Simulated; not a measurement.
## (BeTe)8/(CdS)6 zinc blende (110) superlattice on BeTe (CdS held in this type, which need not be the stable form)

A (110) superlattice of 8 layers of BeTe and 6 of CdS (both in the zinc blende type), in-plane lattice that of BeTe; the cell holds Be8Te8Cd6S6 (CdS held in this type, which need not be the stable form).

The numbers are results of PBE (plane waves to 420 eV, PAW), not measurements. No spin–orbit coupling; with elements this heavy it can move edges by tenths of an eV. Its k-point mesh 6×4×1, Fermi–Dirac width 0.01 eV.

| Item | Result |
|---|---|
| period | 29.00 Å |
| in-plane lattice vector | 4.005 Å |
| strain of bulk CdS held on this lattice, in plane and along the normal | -4.41 %, then +4.59 % |
| PBE gap of the superlattice over the mesh and listed points off it | 0.84 eV |
| band offsets | not given, since the middle of a layer isn't like its bulk (the averaged potential bends, or planes rumple or pair) |

```yaml
crystal:
  lattice:
    - [4.00514, 0.00000, 0.00000]
    - [0.00000, 5.66318, 0.00000]
    - [0.00000, 0.00000, 29.00444]
  atoms:
    - { symbol: Be, position: [0.00000, 0.96899, 0.99624] }
    - { symbol: Te, position: [0.50000, 0.21329, 0.00310] }
    - { symbol: Be, position: [0.50000, 0.46934, 0.07028] }
    - { symbol: Te, position: [0.00000, 0.71786, 0.06728] }
    - { symbol: Be, position: [0.00000, 0.96768, 0.13690] }
    - { symbol: Te, position: [0.50000, 0.21744, 0.13857] }
    - { symbol: Be, position: [0.50000, 0.46774, 0.20738] }
    - { symbol: Te, position: [0.00000, 0.71764, 0.20622] }
    - { symbol: Be, position: [0.00000, 0.96774, 0.27522] }
    - { symbol: Te, position: [0.50000, 0.21764, 0.27639] }
    - { symbol: Be, position: [0.50000, 0.46768, 0.34570] }
    - { symbol: Te, position: [0.00000, 0.71744, 0.34404] }
    - { symbol: Be, position: [0.00000, 0.96934, 0.41233] }
    - { symbol: Te, position: [0.50000, 0.21786, 0.41533] }
    - { symbol: Be, position: [0.50000, 0.46899, 0.48637] }
    - { symbol: Te, position: [0.00000, 0.71329, 0.47951] }
    - { symbol: Cd, position: [0.00000, 0.02537, 0.55356] }
    - { symbol: S, position: [0.50000, 0.30101, 0.55007] }
    - { symbol: Cd, position: [0.50000, 0.53533, 0.62595] }
    - { symbol: S, position: [0.00000, 0.80561, 0.62992] }
    - { symbol: Cd, position: [0.00000, 0.03572, 0.70538] }
    - { symbol: S, position: [0.50000, 0.30698, 0.70208] }
    - { symbol: Cd, position: [0.50000, 0.53572, 0.77723] }
    - { symbol: S, position: [0.00000, 0.80698, 0.78053] }
    - { symbol: Cd, position: [0.00000, 0.03533, 0.85665] }
    - { symbol: S, position: [0.50000, 0.30561, 0.85268] }
    - { symbol: Cd, position: [0.50000, 0.52537, 0.92904] }
    - { symbol: S, position: [0.00000, 0.80101, 0.93254] }
```
